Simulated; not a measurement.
Start of a relaxation of (BAs)6/(InN)6 zinc blende (001) superlattice on BAs (InN held in this type, which need not be the stable form):

```
CELL_PARAMETERS angstrom
      3.40104     0.00000     0.00000
      0.00000     3.40104     0.00000
      0.00000     0.00000    30.07681
ATOMIC_POSITIONS crystal
  B  0.00000 0.00000 0.00000
  As 0.50000 0.00000 0.03997
  B  0.50000 0.50000 0.07994
  As 0.00000 0.50000 0.11991
  B  0.00000 0.00000 0.15989
  As 0.50000 0.00000 0.19986
  B  0.50000 0.50000 0.23983
  As 0.00000 0.50000 0.27980
  B  0.00000 0.00000 0.31977
  As 0.50000 0.00000 0.35974
  B  0.50000 0.50000 0.39971
  As 0.00000 0.50000 0.43969
  In 0.00000 0.00000 0.48135
  N  0.50000 0.00000 0.52471
  In 0.50000 0.50000 0.56808
  N  0.00000 0.50000 0.61144
  In 0.00000 0.00000 0.65480
  N  0.50000 0.00000 0.69816
  In 0.50000 0.50000 0.74152
  N  0.00000 0.50000 0.78489
  In 0.00000 0.00000 0.82825
  N  0.50000 0.00000 0.87161
  In 0.50000 0.50000 0.91497
  N  0.00000 0.50000 0.95833
```

Method: PBE (plane waves to 420 eV, PAW). Scalar-relativistic, without spin–orbit coupling. Its k-point mesh 9×9×1, Fermi–Dirac width 0.01 eV.

Held fixed: cell quantities a, b, angles; free forces relaxed under 0.02 eV/Å.

**Question.** What does it relax into, and how much energy is released?

**Answer.** The energy falls by 4.385 eV, and the end has space group Pmm2, which the start had and the run cannot lower.

```
CELL_PARAMETERS angstrom
      3.40104     0.00000     0.00000
      0.00000     3.40104     0.00000
      0.00000     0.00000    30.68381
ATOMIC_POSITIONS crystal
  B  0.00000 0.00000 0.99545
  As 0.50000 0.00000 0.03393
  B  0.50000 0.50000 0.07285
  As 0.00000 0.50000 0.11196
  B  0.00000 0.00000 0.15115
  As 0.50000 0.00000 0.19027
  B  0.50000 0.50000 0.22948
  As 0.00000 0.50000 0.26861
  B  0.00000 0.00000 0.30789
  As 0.50000 0.00000 0.34708
  B  0.50000 0.50000 0.38691
  As 0.00000 0.50000 0.42493
  In 0.00000 0.00000 0.49054
  N  0.50000 0.00000 0.53272
  In 0.50000 0.50000 0.57784
  N  0.00000 0.50000 0.62039
  In 0.00000 0.00000 0.66468
  N  0.50000 0.00000 0.70776
  In 0.50000 0.50000 0.75150
  N  0.00000 0.50000 0.79492
  In 0.00000 0.00000 0.83834
  N  0.50000 0.00000 0.88198
  In 0.50000 0.50000 0.92519
  N  0.00000 0.50000 0.96984
```
